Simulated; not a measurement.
**NaCl, response to strain**

Take NaCl in the rock salt structure (space group Fm-3m, No. 225; a = 5.696 Å) as the base. Axes: x, y, z lie along the cube axes.

Strains are applied to the cell and any free atomic positions relax; under biaxial strain the out-of-plane vector relaxes too.

All numbers come from Kohn–Sham DFT with the PBE functional, run with PAW and 420 eV plane waves, scalar-relativistic without spin-orbit coupling.

```json
[
 {"biaxial strain, plane normal [001], relaxed out of plane (%)": "0", "out-of-plane strain (%)": "0.00"},
 {"biaxial strain, plane normal [001], relaxed out of plane (%)": "0.5", "out-of-plane strain (%)": "-0.25"},
 {"biaxial strain, plane normal [001], relaxed out of plane (%)": "1", "out-of-plane strain (%)": "?"},
 {"biaxial strain, plane normal [001], relaxed out of plane (%)": "1.5", "out-of-plane strain (%)": "-0.74"},
 {"biaxial strain, plane normal [001], relaxed out of plane (%)": "2", "out-of-plane strain (%)": "-0.95"},
 {"biaxial strain, plane normal [001], relaxed out of plane (%)": "2.5", "out-of-plane strain (%)": "-1.18"},
 {"biaxial strain, plane normal [001], relaxed out of plane (%)": "3", "out-of-plane strain (%)": "-1.40"}
]
```

Fit ε⊥ = −νε + γε² (strains in %) to the rows shown and predict the withheld row.

Least squares on the printed values gives ν = 0.51 (the biaxial Poisson response) and γ = 0.014 (largest residual 0.01 %); this predicts -0.49 %, and the run gives -0.50 %, in agreement.

Stability against distortions was not tested.
